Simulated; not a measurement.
The structure below was relaxed with Kohn–Sham DFT with the PBEsol functional, run with PAW and 420 eV plane waves, no spin-orbit coupling.

```xyz
8
Lattice="4.2961 -3.2909 0.0000 4.2961 3.2909 0.0000 0.0000 0.0000 4.5117" Properties=species:S:1:pos:R:3 pbc="T T T"
Zn     1.8845    -0.7513     3.3838
Ge     4.2961     2.0523     1.1279
Zn     4.2961    -0.6667     1.1279
Zn     6.7077    -0.7513     3.3838
Zn     1.8845     0.7513     1.1279
Zn     4.2961     0.6667     3.3838
Ge     4.2961    -2.0523     3.3838
Zn     6.7077     0.7513     1.1279
```

Task: Find the space group and the Wyckoff positions.

Result: Space group Cmcm (No. 63); a = 8.592 Å, b = 6.582 Å, c = 4.512 Å, α = 90.00°, β = 90.00°, γ = 90.00°

| atom | site | symmetry | x | y | z |
|---|---|---|---|---|---|
| Zn | 8g | ..m | 0.2193 | 0.1141 | 0.2500 |
| Ge | 4c | m2m | 0.0000 | 0.1882 | 0.7500 |
| Zn | 4c | m2m | 0.0000 | 0.3987 | 0.2500 |

Task: Describe the coordination.

Result: The crystal has 16 atoms in its conventional cell. Lattice parameters: a = 8.5922 Å, b = 6.5817 Å, c = 4.5117 Å, α = β = γ = 90.00°. Zn1 sees 6 Zn at 2.657–2.927 Å and 2 Ge at 2.740 Å and 2 Ge at 2.980 Å. Ge sees 7 Zn at 2.647–2.741 Å and 4 Zn at 2.980 Å. Zn2 is coordinated by 4 Zn at 2.620–2.657 Å and 2 Zn at 2.798 Å and 3 Ge at 2.647–2.719 Å. (Neighbours: up to the widest gap in distance over summed covalent radii, below 1.35, at either atom; cation-cation and far metal-metal contacts left out.)

Each cell is one ordered arrangement of few atoms, which overstates ordering effects compared with a random alloy. No phonon test of stability was made. All final runs are without spin polarisation. The cell was made from Ge by this change: x(Zn) = 0.75, 8 atoms, Cmcm. Under x(Zn) = 0.75, 8 atoms, Cmcm the cell changed shape so far that it is another structure.
